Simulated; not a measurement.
The parent structure is Ag in the fcc (Cu type) structure (space group Fm-3m, No. 225; a = 4.1052 Å).

The other end (x = 1) is Cu in the fcc (Cu type) structure (space group Fm-3m, No. 225): 11.44 Å³/atom, gap zero.

Computed with r2SCAN (PAW; 500 eV plane waves; no SOC).

Before the change:

```
Quantity                         Value
-----------------------------  -------
Shortest interatomic distance  2.903 Å
```

The change: Cu replaces 33.3 % of the Ag, ordered in a cell of 3 atoms (starting symmetry I4/mmm) and fully relaxed.

Starting cell:

```xyz
3
Lattice="0.0000 -1.9723 -1.9723 0.0000 -1.9723 1.9723 -5.9168 1.9723 0.0000" Properties=species:S:1:pos:R:3 pbc="T T T"
Ag     0.0000     0.0000     0.0000
Ag    -3.9445     0.0000     0.0000
Cu    -1.9723    -1.9723     0.0000
```

**Question.** Predict the new mixing energy, shortest interatomic distance and deviation of the volume from the linear.

**Answer.** The mixing energy is +0.08 eV/atom (to 0.01 eV only: unlike meshes or grids); the shortest interatomic distance falls by 0.215 Å (2.903 Å → 2.688 Å); the deviation of the volume from the linear (Vegard-type) interpolation is +0.1 %.

These are small ordered cells, not random alloys; other orderings at the same x differ. No phonon test of stability was made. The final runs are not spin-polarised.
